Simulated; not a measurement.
Calculation: PBE (plane waves to 420 eV, PAW).

Planar average of the electrostatic potential across the slab, in eV from the Fermi level, for a constructed model of the (0001) surface of hcp Co, ferromagnetic, a layer of Cu in place of the third plane (bottom of the slab: a bare face, its two planes held):…

| z (Å) | V (eV) |
|---|---|
| 3.83 | 4.99 |
| 4.12 | 4.99 |
| 4.42 | 4.98 |
| 4.71 | 4.98 |
| 5.01 | 4.97 |
| 5.30 | 4.95 |
| 5.59 | 4.92 |
| 5.89 | 4.84 |
| 6.18 | 4.67 |
| 6.48 | 4.32 |
| 6.77 | 3.59 |
| 7.07 | 2.05 |
| 7.36 | -1.87 |
| 7.66 | -10.47 |
| 7.95 | -18.33 |
| 8.24 | -20.23 |
| 8.54 | -15.05 |
| 8.83 | -6.17 |
| 9.13 | -1.04 |
| 9.42 | -3.57 |
| 9.72 | -12.09 |
| 10.01 | -19.25 |
| 10.31 | -20.01 |
| 10.60 | -13.96 |
| 10.89 | -5.10 |
| 11.19 | -1.13 |
| 11.48 | -5.16 |
| 11.78 | -14.00 |
| 12.07 | -19.97 |
| 12.37 | -19.10 |
| 12.66 | -11.87 |
| 12.96 | -3.20 |
| 13.25 | 0.03 |
| 13.54 | -2.59 |
| 13.84 | -10.82 |
| 14.13 | -17.36 |
| 14.43 | -18.14 |
| 14.72 | -12.98 |
| 15.02 | -4.37 |
| 15.31 | -0.03 |
| 15.61 | -1.56 |
| 15.90 | -9.19 |
| 16.19 | -17.58 |
| 16.49 | -20.52 |
| 16.78 | -16.36 |
| 17.08 | -7.72 |
| 17.37 | -1.88 |
| 17.67 | -4.62 |
| 17.96 | -13.18 |
| 18.26 | -19.64 |
| 18.55 | -19.44 |
| 18.84 | -12.62 |
| 19.14 | -3.52 |
| 19.43 | 1.51 |
| 19.73 | 3.34 |
| 20.02 | 4.22 |
| 20.32 | 4.63 |
| 20.61 | 4.83 |
| 20.91 | 4.92 |
| 21.20 | 4.97 |
| 21.49 | 4.99 |
| 21.79 | 5.00 |
| 22.08 | 5.00 |
| 22.38 | 5.01 |
| 22.67 | 5.01 |

Set-up: 6 atoms, 10.2 Å thick at the start with caps and adatoms (thin: gaps and levels are the slab's own); mesh 17x17x1; 0.1 eV smearing; dipole correction on; 2 atoms held, the rest relaxed; start symmetry kept, larger cells not searched; spin-polarised, ending with about 8.3 μB a cell; orders that need a larger cell were not tried, no spin-orbit, no U. In PBE it is, or lies within 0.01 eV a 1x1 cell of, the lowest of the 2 structures of its composition computed so far; subsurface sites and larger cells were not tried.

The vacuum level lies 5.01 eV above the Fermi level over the top face and 4.99 eV above it under the bottom face.
